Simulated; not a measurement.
## Worked sum: formation energy of LiMgB4 (P6/mmm) from the elements

This concerns the formation energy of LiMgB4 (P6/mmm) from the elements. Reaction: 4 B (R-3m) + Mg (hcp) + Li (bcc) → LiMgB4 (P6/mmm). Negative: the products are lower in energy. The value is per atom of the solid.

LiMgB4 (P6/mmm), 6 atoms in the cell; this is a structure built by hand that this text hasn't matched to a measured one. Conventional cell: a = 3.0244 Å, b = 3.0244 Å, c = 7.0466 Å, α = 90.00°, β = 90.00°, γ = 120.00°.

Setting: static, neutral cells (PAW) whose structures rest at the PBE level. The program runs with its default PAW set. Other levels take these structures. The lattices are those relaxed with PBE, so at other levels the solids can be strained, which adds to the spread. A dispersion term (D3(BJ), or D4 for r2SCAN) was computed beside these levels and is taken off wherever the name lacks it.

Total energies of the cells in eV, at zero smearing width. They compare only within one column; the weights balance every element.

| cell | atoms | weight | PBE | PBEsol |
|---|---|---|---|---|
| LiMgB4 (P6/mmm) | 6 | +3 | -2752.55225 | -2726.04240 |
| B (R-3m) | 12 | −1 | -1870.97243 | -1832.00846 |
| Mg (hcp) | 2 | −3/2 | -3847.60604 | -3824.10091 |
| Li (bcc) | 1 | −3 | -204.68678 | -202.99788 |

PBE: 3 × (-2752.55225) − (-1870.97243) − 3/2 × (-3847.60604) − 3 × (-204.68678) = -1.215 eV; dividing by 18 atoms gives -0.07 eV/atom.

PBEsol: 3 × (-2726.04240) − (-1832.00846) − 3/2 × (-3824.10091) − 3 × (-202.99788) = -0.974 eV; dividing by 18 atoms gives -0.05 eV/atom.

What follows from the PBE value: A formula unit of LiMgB4 has 6 atoms, so it forms with -0.0675 × 6 = -0.405 eV, or -39.1 kJ/mol at 96.485 kJ/mol per eV.
